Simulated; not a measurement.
Start of a relaxation of (GaAs)7/(InP)7 wurtzite (11-20) superlattice on InP (GaAs and InP held in this type, which need not be the stable form):

```
CELL_PARAMETERS angstrom
      7.28555     0.00000     0.00000
      0.00000     6.90156     0.00000
      0.00000     0.00000    28.57248
ATOMIC_POSITIONS crystal
  Ga 0.00000 0.00000 0.00000
  As 0.00000 0.37600 0.00000
  Ga 0.66667 0.50000 0.00000
  As 0.66667 0.87600 0.00000
  Ga 0.50000 0.00000 0.06923
  As 0.50000 0.37600 0.06923
  Ga 0.16667 0.50000 0.06923
  As 0.16667 0.87600 0.06923
  Ga 0.00000 0.00000 0.13845
  As 0.00000 0.37600 0.13845
  Ga 0.66667 0.50000 0.13845
  As 0.66667 0.87600 0.13845
  Ga 0.50000 0.00000 0.20768
  As 0.50000 0.37600 0.20768
  Ga 0.16667 0.50000 0.20768
  As 0.16667 0.87600 0.20768
  Ga 0.00000 0.00000 0.27690
  As 0.00000 0.37600 0.27690
  Ga 0.66667 0.50000 0.27690
  As 0.66667 0.87600 0.27690
  Ga 0.50000 0.00000 0.34613
  As 0.50000 0.37600 0.34613
  Ga 0.16667 0.50000 0.34613
  As 0.16667 0.87600 0.34613
  Ga 0.00000 0.00000 0.41535
  As 0.00000 0.37600 0.41535
  Ga 0.66667 0.50000 0.41535
  As 0.66667 0.87600 0.41535
  In 0.50000 0.00000 0.48678
  P  0.50000 0.37600 0.48678
  In 0.16667 0.50000 0.48678
  P  0.16667 0.87600 0.48678
  In 0.00000 0.00000 0.56041
  P  0.00000 0.37600 0.56041
  In 0.66667 0.50000 0.56041
  P  0.66667 0.87600 0.56041
  In 0.50000 0.00000 0.63404
  P  0.50000 0.37600 0.63404
  In 0.16667 0.50000 0.63404
  P  0.16667 0.87600 0.63404
  In 0.00000 0.00000 0.70768
  P  0.00000 0.37600 0.70768
  In 0.66667 0.50000 0.70768
  P  0.66667 0.87600 0.70768
  In 0.50000 0.00000 0.78131
  P  0.50000 0.37600 0.78131
  In 0.16667 0.50000 0.78131
  P  0.16667 0.87600 0.78131
  In 0.00000 0.00000 0.85494
  P  0.00000 0.37600 0.85494
  In 0.66667 0.50000 0.85494
  P  0.66667 0.87600 0.85494
  In 0.50000 0.00000 0.92857
  P  0.50000 0.37600 0.92857
  In 0.16667 0.50000 0.92857
  P  0.16667 0.87600 0.92857
```

Method: PBE (plane waves to 420 eV, PAW). Spin–orbit coupling is left out. Its k-point mesh 4×5×1, Fermi–Dirac width 0.01 eV.

Held fixed: cell quantities a, b, angles; free forces relaxed under 0.02 eV/Å.

Problem. What does it relax into, and how much energy is released?

Solution. The energy falls by 0.665 eV, and the end has space group Pmc2_1, which the start had and the run cannot lower.

```
CELL_PARAMETERS angstrom
      7.28555     0.00000     0.00000
      0.00000     6.90156     0.00000
      0.00000     0.00000    28.66197
ATOMIC_POSITIONS crystal
  Ga 0.00309 0.99294 0.99886
  As 0.98765 0.36156 0.00054
  Ga 0.66358 0.49294 0.99886
  As 0.67902 0.86156 0.00054
  Ga 0.50333 0.99112 0.06887
  As 0.49180 0.36322 0.06809
  Ga 0.16334 0.49112 0.06887
  As 0.17487 0.86322 0.06809
  Ga 0.00230 0.99132 0.13779
  As 0.99351 0.36371 0.13833
  Ga 0.66437 0.49132 0.13779
  As 0.67316 0.86371 0.13833
  Ga 0.50174 0.99156 0.20768
  As 0.49390 0.36386 0.20768
  Ga 0.16492 0.49156 0.20768
  As 0.17277 0.86386 0.20768
  Ga 0.00230 0.99132 0.27756
  As 0.99351 0.36371 0.27702
  Ga 0.66437 0.49132 0.27756
  As 0.67316 0.86371 0.27702
  Ga 0.50333 0.99112 0.34648
  As 0.49180 0.36322 0.34726
  Ga 0.16334 0.49112 0.34648
  As 0.17487 0.86322 0.34726
  Ga 0.00309 0.99294 0.41649
  As 0.98765 0.36156 0.41481
  Ga 0.66358 0.49294 0.41649
  As 0.67902 0.86156 0.41481
  In 0.49730 0.00960 0.48746
  P  0.50667 0.38688 0.48573
  In 0.16936 0.50960 0.48746
  P  0.15999 0.88688 0.48573
  In 0.99733 0.01112 0.56026
  P  0.00333 0.38627 0.56119
  In 0.66934 0.51112 0.56026
  P  0.66333 0.88627 0.56119
  In 0.49816 0.01157 0.63454
  P  0.50199 0.38640 0.63395
  In 0.16851 0.51157 0.63454
  P  0.16467 0.88640 0.63395
  In 0.99883 0.01119 0.70768
  P  0.00130 0.38600 0.70768
  In 0.66783 0.51119 0.70768
  P  0.66537 0.88600 0.70768
  In 0.49816 0.01157 0.78081
  P  0.50199 0.38640 0.78140
  In 0.16851 0.51157 0.78081
  P  0.16467 0.88640 0.78140
  In 0.99733 0.01112 0.85509
  P  0.00333 0.38627 0.85416
  In 0.66934 0.51112 0.85509
  P  0.66333 0.88627 0.85416
  In 0.49730 0.00960 0.92789
  P  0.50667 0.38688 0.92962
  In 0.16936 0.50960 0.92789
  P  0.15999 0.88688 0.92962
```
